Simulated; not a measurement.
# SrTe: response to strain

The parent structure is SrTe in the rock salt structure (space group Fm-3m, No. 225; a = 6.6067 Å). Axes: x, y, z lie along the cube axes.

Strains are applied to the cell and any free atomic positions relax; under biaxial strain the out-of-plane vector relaxes too.

Computed with plane-wave PAW DFT at the PBEsol level (unnamed code 420 eV), scalar-relativistic without spin-orbit coupling.

Notes on the quantities. energy relative to the base: free energy F.

```json
[
 {"change": "base", "shortest interatomic distance": "3.303 Å", "energy relative to the base": "0 meV/atom", "ratio −ε⊥/ε∥": "–"},
 {"change": "biaxial strain −2.08 %, plane normal [111], relaxed out of plane", "shortest interatomic distance": "3.279 Å", "energy relative to the base": "+5.8 meV/atom", "ratio −ε⊥/ε∥": "0.92"},
 {"change": "biaxial strain −1.67 %, plane normal [111], relaxed out of plane", "shortest interatomic distance": "3.284 Å", "energy relative to the base": "+3.7 meV/atom", "ratio −ε⊥/ε∥": "0.93"},
 {"change": "biaxial strain −0.83 %, plane normal [111], relaxed out of plane", "shortest interatomic distance": "3.294 Å", "energy relative to the base": "+0.9 meV/atom", "ratio −ε⊥/ε∥": "0.93"},
 {"change": "biaxial strain −0.42 %, plane normal [111], relaxed out of plane", "shortest interatomic distance": "3.298 Å", "energy relative to the base": "+0.2 meV/atom", "ratio −ε⊥/ε∥": "–"},
 {"change": "biaxial strain +0.42 %, plane normal [111], relaxed out of plane", "shortest interatomic distance": "3.308 Å", "energy relative to the base": "+0.2 meV/atom", "ratio −ε⊥/ε∥": "–"},
 {"change": "biaxial strain +0.83 %, plane normal [111], relaxed out of plane", "shortest interatomic distance": "3.313 Å", "energy relative to the base": "+0.9 meV/atom", "ratio −ε⊥/ε∥": "0.93"},
 {"change": "biaxial strain +1.25 %, plane normal [111], relaxed out of plane", "shortest interatomic distance": "3.318 Å", "energy relative to the base": "+2.0 meV/atom", "ratio −ε⊥/ε∥": "0.93"},
 {"change": "biaxial strain +2.08 %, plane normal [111], relaxed out of plane", "shortest interatomic distance": "3.328 Å", "energy relative to the base": "+5.4 meV/atom", "ratio −ε⊥/ε∥": "0.94"},
 {"change": "biaxial strain +2.50 %, plane normal [111], relaxed out of plane", "shortest interatomic distance": "3.333 Å", "energy relative to the base": "+7.7 meV/atom", "ratio −ε⊥/ε∥": "0.94"}
]
```

No phonon test of stability was made.
